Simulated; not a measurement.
## A computed series for Gd: response to strain

The reference is Gd in the hcp (Mg type) structure (space group P6_3/mmc, No. 194; ferromagnetic; relaxed with 0.1 eV smearing).

```
CELL_PARAMETERS angstrom
      3.65540     0.00000     0.00000
     -1.82770     3.16567     0.00000
      0.00000     0.00000     5.84848
ATOMIC_POSITIONS crystal
  Gd 0.33333 0.66667 0.75000
  Gd 0.66667 0.33333 0.25000
```

Cartesian axes are those of the cell as printed.

Strains are applied to the cell and any free atomic positions relax; under stress the whole cell relaxes.

Computed with PBE (PAW, no SOC).

Notes on the quantities. energy relative to the base: free energy F.

```csv
change,energy relative to the base,space group,volume per atom
base,0 meV/atom,P6_3/mmc (No. 194),33.84 Å³
isotropic strain +0.34 %,+0.3 meV/atom,P6_3/mmc (No. 194),34.18 Å³
uniaxial strain ε_xx = −4.58 %,?,Cmcm (No. 63),32.29 Å³
uniaxial strain ε_xx = +0.91 %,+0.5 meV/atom,Cmcm (No. 63),34.15 Å³
uniaxial strain ε_zz = +3.15 %,+6.7 meV/atom,P6_3/mmc (No. 194),34.90 Å³
"uniaxial stress, 0.5 GPa tension along x",+0.5 meV/atom,Cmcm (No. 63),34.02 Å³
tensor shear ε_yz = +2.39 %,+5.1 meV/atom,C2/m (No. 12),33.82 Å³
```

**Question.** What belongs in the blanks?

**Answer.** 
- uniaxial strain ε_xx = −4.58 %, energy relative to the base: +15 meV/atom

Other magnetic orders, which the real material may have, were not ruled out. The state of the 4f shell was not checked for lower solutions. Stability under load was not tested beyond the relaxation.
